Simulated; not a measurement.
## SiC under a change: biaxial strain −2.50 %, plane normal [001], relaxed out of plane

Take SiC in the zinc blende structure (space group F-43m, No. 216; a = 4.357 Å) as the base. Axes: x, y, z lie along the cube axes.

Now apply this change: biaxial strain −2.50 %, plane normal [001], relaxed out of plane (Cartesian); in-plane vectors clamped, the third vector and the atoms free.

Level of theory: Kohn–Sham DFT with the PBEsol functional, run with PAW and 420 eV plane waves, no spin-orbit coupling. Settings: 13×13×13 k-points, 0.05 eV Fermi–Dirac smearing.

```csv
quantity,base,changed,shift
volume per atom,10.34 Å³,10.00 Å³,-0.34 Å³
space group,F-43m (No. 216),I-4m2 (No. 119),–
shortest interatomic distance,1.887 Å,1.866 Å,-0.0203 Å
energy relative to the base (free energy F),0 meV/atom,+18 meV/atom,+18 meV/atom
"pressure (mean of the normal stresses, compression positive)",-0.01 GPa,7.82 GPa,+7.83 GPa
band gap,1.24 eV,0.98 eV,-0.26 eV
gap character,–,"indirect, Γ → X",–
smallest direct gap,4.45 eV,4.45 eV,-0.008 eV
"valley order (the lowest conduction-band minima on the path, energy above the VBM, named in the base's zone)",X along ⟨100⟩ 1.24 eV,X along [010] 0.98 eV; X along [001] 1.38 eV,–
out-of-plane strain,–,+1.71 %,–
ratio −ε⊥/ε∥,–,0.68,–
mean in-plane stress (compression positive),–,+11.7 GPa,–
```

No phonon test of stability was made. Labels are those of the standard path for the cell's own space group.
